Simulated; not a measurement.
**A computed series for TiC: response to strain**

Take TiC in the rock salt structure (space group Fm-3m, No. 225; a = 4.261 Å; relaxed with 0.1 eV smearing) as the base. Axes: x, y, z lie along the cube axes.

Strains are applied to the cell and any free atomic positions relax; under biaxial strain the out-of-plane vector relaxes too.

Method: LDA, no spin-orbit coupling.

Candidates:
(a) biaxial strain −2.08 %, plane normal [111], relaxed out of plane
(b) biaxial strain +2.08 %, plane normal [111], relaxed out of plane
(c) biaxial strain +1.67 %, plane normal [111], relaxed out of plane

Q: Order them by out-of-plane strain, highest first.

A: (a) biaxial strain −2.08 %, plane normal [111], relaxed out of plane (+1.31 %), (c) biaxial strain +1.67 %, plane normal [111], relaxed out of plane (-1.05 %), (b) biaxial strain +2.08 %, plane normal [111], relaxed out of plane (-1.30 %)

Whether these cells are dynamically stable was not tested. All final runs are without spin polarisation.
